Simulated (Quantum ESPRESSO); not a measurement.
A user runs Quantum ESPRESSO on MgTi (P-6m2, 8 atoms in the cell) and asks whether the run is sound. The aim is a self-consistent single point with DFT, LDA (PW92), plane waves, PseudoDojo standard norm-conserving (LDA) pseudopotentials.

Cell that was meant: a = 6.2714 Å, b = 6.2714 Å, c = 4.9417 Å, α = 90.00°, β = 90.00°, γ = 120.00°.

Part of the input:

```fortran
   celldm(3) = 0.787976317614
   nat = 8
   ntyp = 2
   ecutwfc = 42
   occupations = 'smearing'
   smearing = 'marzari-vanderbilt'
   degauss = 0.019992
```

Output (repeated stretches shortened):

```
     G-vector sticks info
     --------------------
     sticks:   dense  smooth     PW     G-vecs:    dense   smooth      PW
   [... lines left out ...]
                       cart. coord. in units 2pi/alat
        k(    1) = (   0.1250000   0.2165064   0.1586342), wk =   0.1250000
        k(    2) = (   0.1250000   0.2165064   0.4759026), wk =   0.1250000
        k(    3) = (   0.1250000   0.5051815   0.1586342), wk =   0.2500000
   [... 9 lines left out ...]

     Dense  grid:    41901 G-vectors     FFT dimensions: (  50,  50,  40)

     Initial potential from superposition of free atoms

     starting charge      87.9917, renormalised to      88.0000
     Self-consistent Calculation

     iteration #  1     ecut=    42.00 Ry     beta= 0.40

---- Real-time Memory Report at c_bands before calling an iterative solver
           124 MiB given to the printing process from OS
            88 MiB allocation reported by mallinfo(arena+hblkhd)
------------------

     total energy              =    -944.40465657 Ry
     estimated scf accuracy    <       1.24709930 Ry

     iteration #  2     ecut=    42.00 Ry     beta= 0.40

---- Real-time Memory Report at c_bands before calling an iterative solver
   [... lines left out ...]

---- Real-time Memory Report at c_bands before calling an iterative solver
           148 MiB given to the printing process from OS
           120 MiB allocation reported by mallinfo(arena+hblkhd)
------------------

     total energy              =    -944.67741266 Ry
     estimated scf accuracy    <       0.00000007 Ry

     iteration # 17     ecut=    42.00 Ry     beta= 0.40

---- Real-time Memory Report at c_bands before calling an iterative solver
           148 MiB given to the printing process from OS
           120 MiB allocation reported by mallinfo(arena+hblkhd)
------------------
     End of self-consistent calculation

     the Fermi energy is     8.1130 ev

!    total energy              =    -944.67741267 Ry
     estimated scf accuracy    <          1.2E-10 Ry
     smearing contrib. (-TS)   =       0.00243698 Ry
     internal energy E=F+TS    =    -944.67984965 Ry

     convergence has been achieved in  17 iterations

     Forces acting on atoms (cartesian axes, Ry/au):

     atom    1 type  1   force =     0.00227559    0.00131381    0.00000000
     atom    2 type  1   force =    -0.00000000   -0.00262763    0.00000000
     atom    3 type  1   force =    -0.00227559    0.00131381    0.00000000
     atom    4 type  1   force =     0.00000000    0.00000000    0.00000000
   [... lines left out ...]

     Total force =     0.041673     Total SCF correction =     0.000006

          total   stress  (Ry/bohr**3)                   (kbar)     P=    -2198.08
  -0.01491659   0.00000000   0.00000000        -2194.31        0.00        0.00
   0.00000000  -0.01491659   0.00000000            0.00    -2194.31        0.00
   0.00000000   0.00000000  -0.01499365            0.00        0.00    -2205.64

   JOB DONE.
```

Problem. Can these results be used? Check the input.

Solution. The run is not sound. The fault is an energy in the wrong unit. A bare number is read in the key's own unit, and eV, Ry (13.6 eV) and Ha (27.2 eV) lie far apart, so the setting ends up far from the one that was meant. To fix it, convert the value to the unit that the key expects. The run converged in 17 iterations without an error; against the sound input the free energy goes up by 7.07 eV/atom, the pressure goes from -8.44 to -219.8 GPa and the largest force goes from 0.679 to 0.615 eV/Å. The full log also holds: “c_bands:  2 eigenvalues not converged”.

An input that runs soundly differs in these lines (not the only fix; some lines may just follow from the change or write a value another way):
```diff
-   ecutwfc = 42
+   ecutwfc = 85
```

With that input, the run converged in 19 iterations: free energy E − TS -12909.5559 eV; Fermi level (on the code's own zero) 7.95 eV; pressure -8.44 GPa; largest force (vector length) 0.679 eV/Å (DFT, LDA (PW92), plane waves, PseudoDojo standard norm-conserving (LDA) pseudopotentials).

On the sound input: the starting cell comes from a database of computed structures (which also holds hypothetical and non-ambient phases and stackings), without a prior relaxation at this level. Its lattice was rescaled by a random factor within 2.5 % of one. Spin polarisation is off. With a pressure of about -8 GPa the cell is away from its equilibrium volume at this level.
